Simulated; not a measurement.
Functionals compared on H2O on the 1x1 (100) surface of rock-salt MgO (cut with top plane Mg + O), one in a 2x2 cell, started at the site 'top Mg', in the program (plane waves, PAW). The structure was relaxed with PBE; the other rows are single points on it, each with its references at the same level. Cutoff 420 eV (500 eV for r2SCAN). All four functionals used the mesh 3x3x1.

Host crystal: rock-salt MgO, with a band gap (PBE, scalar-relativistic without spin-orbit coupling).

Slab: 35 atoms, 6.4 Å thick at the start under the adsorbate (thin: gaps and levels are the slab's own); k 3x3x1, smearing 0.01 eV, dipole-corrected; 16 atoms held, the rest relaxed; held to the start's symmetry, so lower structures may exist; no spin, no spin-orbit, no U, no dispersion correction. At the end it is bonded to Mg. In PBE it is, or lies within 0.03 eV of, the lowest of the starts that converged. These notes are the PBE run's. Adsorption energies are against H2O(g). A negative adsorption energy means that the adsorbate is more stable on the surface than in its reference.

| functional | adsorption energy (eV) | rough cost of the single point |
|---|---|---|
| PBE | -0.44 | – |
| RPBE | -0.22 | about 50 core-seconds (a rough figure) |
| r2SCAN | … | very roughly 120 core-seconds |
| HSE06 | -0.46 | very roughly 25 core-minutes |

Problem. Some entries are withheld; supply them.

Solution. 
- r2SCAN, adsorption energy (eV): -0.58

The program is a quantum-chemistry and plane-wave code.
